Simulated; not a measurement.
## Carrier doping in hypothetical P6_422 BAs

Base system: BAs (space group P6_422, No. 181; a = 3.4587 Å, c = 7.4818 Å; a hypothetical phase, not in the database extracts checked).

Carriers are added at fixed cell with a uniform background; the Fermi–Dirac width is that of 300 K.

Levels (PAW): PBE (420 eV, no spin-orbit coupling); PBEsol (420 eV, no spin-orbit coupling).

The base cell above is that of PBE; each level relaxes its own structures.

Notes on the quantities. Fermi level from band edge: Fermi level relative to the doped band's edge (positive inside the band; to 0.05 eV).

```tsv
case	Fermi level from band edge, PBE	Fermi level from band edge, PBEsol
electrons 2.0×10^21 cm⁻³	+0.40 eV	+0.50 eV
electrons 3.0×10^21 cm⁻³	+0.50 eV	…
electrons 5.0×10^21 cm⁻³	+0.60 eV	+0.70 eV
electrons 2.0×10^22 cm⁻³	+1.15 eV	…
holes 2.0×10^21 cm⁻³	+1.05 eV	+1.05 eV
holes 3.0×10^21 cm⁻³	+1.15 eV	…
holes 5.0×10^21 cm⁻³	+1.30 eV	+1.40 eV
holes 2.0×10^22 cm⁻³	+1.85 eV	…
```

### Question
What belongs in the blanks?

### Answer

- electrons 3.0×10^21 cm⁻³, Fermi level from band edge, PBEsol: +0.60 eV
- electrons 2.0×10^22 cm⁻³, Fermi level from band edge, PBEsol: +1.20 eV
- holes 3.0×10^21 cm⁻³, Fermi level from band edge, PBEsol: +1.20 eV
- holes 2.0×10^22 cm⁻³, Fermi level from band edge, PBEsol: +1.90 eV

The two levels differ by at most about 0.10 eV. They put the cases in the same order.

Carriers are added with a uniform compensating background; total energy and stress of such cells depend on the potential's zero and are not compared; many-body gap narrowing is missing at this level. No phonon test of stability was made. The base started in P3_121 and relaxed to P6_422 at this level.
